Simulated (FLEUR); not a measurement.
Input and output of a self-consistent single point for CdSe (P6_3mc, 4 atoms in the cell) (FLEUR).

Level of theory: PBE, all-electron FLAPW (FLEUR), scalar-relativistic valence in FLEUR.

The change in words: lattice scaled by 0.98. Reference geometry:
```xyz
4
Lattice="4.3461 0.0000 0.0000 -2.1730 3.7638 0.0000 0.0000 0.0000 7.0898" Properties=species:S:1:pos:R:3 pbc="T T T"
Cd     2.1730     1.2546     3.5446
Cd     0.0000     2.5092     7.0895
Se     2.1730     1.2546     6.2101
Se     0.0000     2.5092     2.6651
```

Reference input (self-consistent single point, DFT, PBE, all-electron FLAPW (FLEUR), scalar-relativistic valence): Kmax = 4.3 1/bohr; GmaxXC = 17.2 1/bohr; xcFunctional = pbe; jspins = 1; l_soc = F; mode = hist; fermiSmearingEnergy = 0.0001 Htr; mesh (inpgen div1-3) = 7 7 4; inpgen gamma flag = true; Gmax = 17.2 1/bohr; numbands = 0; maxIterBroyd = 40. This run's input differs from it in these lines:

```diff
@@ -3,5 +3,5 @@
 &input film=f /
-4.3460897996 0.0000000465 0.0000000000
--2.1730449401 3.7638241503 0.0000000000
-0.0000000000 0.0000000000 7.0898400000
+4.2591681807 -0.0000000419 0.0000000000
+-2.1295840540 3.6885478645 0.0000000000
+0.0000000000 0.0000000000 6.9480430000
 1.8897261246
@@ -45,5 +45,5 @@
          <bravaisMatrix>
-            <row-1>    8.2129194341616980     0.0000000878722648     0.0000000000000000</row-1>
-            <row-2>   -4.1064597932368123     7.1125968252223064     0.0000000000000000</row-2>
-            <row-3>    0.0000000000000000     0.0000000000000000    13.3978558672340622</row-3>
+            <row-1>    8.0486613801338418    -0.0000000791795246     0.0000000000000000</row-1>
+            <row-2>   -4.0243306213753769     6.9703452613831898     0.0000000000000000</row-2>
+            <row-3>    0.0000000000000000     0.0000000000000000    13.1298983719441580</row-3>
          </bravaisMatrix>
```

Log, with long lists cut:

```
 Iteration:     1   Distance:       6.16481665 me/bohr^3
 Iteration:     2   Distance:       5.59212263 me/bohr^3
 Iteration:     3   Distance:       3.19110309 me/bohr^3
 Iteration:     4   Distance:       1.13570194 me/bohr^3
 Iteration:     5   Distance:       0.91313261 me/bohr^3
   [... 7 lines left out ...]
 Iteration:    13   Distance:       0.00014078 me/bohr^3
 Iteration:    14   Distance:       0.00002404 me/bohr^3
 Iteration:    15   Distance:       0.00002137 me/bohr^3
 Iteration:    16   Distance:       0.00000747 me/bohr^3
 Reset of history
 Run finished successfully
 Stop message:
   Structural relaxation: new displacements generated

[file out, last iteration]
             iter=     17
[...]
          total density-effective poten   -2.6244892124E+04
          total charge density-energy d   -4.8570669495E+02
 Updated energy parameters for spin:           1
[...]
 fermi energy and band-weighting factors:

[...]
FERMIE:
          first approx. to ef    (T=0)  :   0.165506 htr   (energy of the highest occ. eigenvalue)
          number of occ. states  (T=0)  :        816
          first approx. to seigv (T=0)  : -59.201045 htr
          sum of weights of occ. states :  34.000000
          sum of semicore charge        :   0.000000 e
FERHIS:  Fermi-Energy by histogram:
          bandgap                     :   0.027639 htr
   [... lines left out ...]
          charge neutrality (T=0)     :   0.000000    (zero if the highest occ. eigenvalue is "entirely" occupied)
 Direct bandgap for spin            1 :    2.7638714480356208E-002  Htr
 ---->    free energy=                    -16052.6065945204 htr
   [... lines left out ...]
      extrapolation for T->0
 ---->    total electron energy=          -16052.6065945204 htr
 ***** TOTAL FORCES ON ATOMS *****
 TOTAL FORCE FOR ATOM TYPE=  1  X= -4.024   Y=  2.323   Z=  6.564
                       FX_TOT= 0.000000 FY_TOT= 0.000000 FZ_TOT= 0.000245
 TOTAL FORCE FOR ATOM TYPE=  2  X= -4.024   Y=  2.323   Z= -1.629
                       FX_TOT= 0.000000 FY_TOT= 0.000000 FZ_TOT=-0.000246
```

The run converged in 16 iterations. FLEUR gives forces in its relaxation mode, with a further iteration, so its stop message speaks of a relaxation. Against the reference run the free energy rises by 35.4 meV/atom, the largest force goes from 0.006 to 0.013 eV/Å and the gap on the mesh goes from 0.616 to 0.752 eV.

The starting cell comes from a database of computed structures (which also holds hypothetical and non-ambient phases and stackings), without a prior relaxation at this level. For this run, on top of that: lattice scaled by 0.98. Values depend on the basis (sphere radii, cutoffs, local orbitals), which need not be converged.

Cost on one core of a shared machine: roughly 9 min.
